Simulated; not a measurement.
## SiO₂ (P4₁2₁2, No. 92): smallest direct gap on the k points sampled by level of theory

No measured value is used here.

```json
[
 {"level (code)": "LDA", "value (eV)": "5.52"},
 {"level (code)": "PBE", "value (eV)": "5.77"},
 {"level (code)": "r²SCAN", "value (eV)": "6.39"},
 {"level (code)": "B3LYP (VWN-RPA form)", "value (eV)": "7.80"},
 {"level (code)": "G0W0@PBEsol", "value (eV)": "…"}
]
```

**Question.** Some entries are withheld; supply them.

**Answer.** 
- G0W0@PBEsol, value (eV): 9.26 ± 0.02

Computed values are for a static lattice.  A ± on a computed value is a rough bar: the spread of its extrapolation, a floor set from checks against published values, or a statistical error. Values are at measured cells of low cristobalite, which differ slightly: a = 4.971 Å, c = 6.928 Å for G0W0, and a = 4.957 Å, c = 6.890 Å for the other levels. Cutoffs and k meshes differ between the levels. The program's density-functional and Hartree–Fock values are scalar-relativistic unless marked +SOC, with PAW data made under PBE.
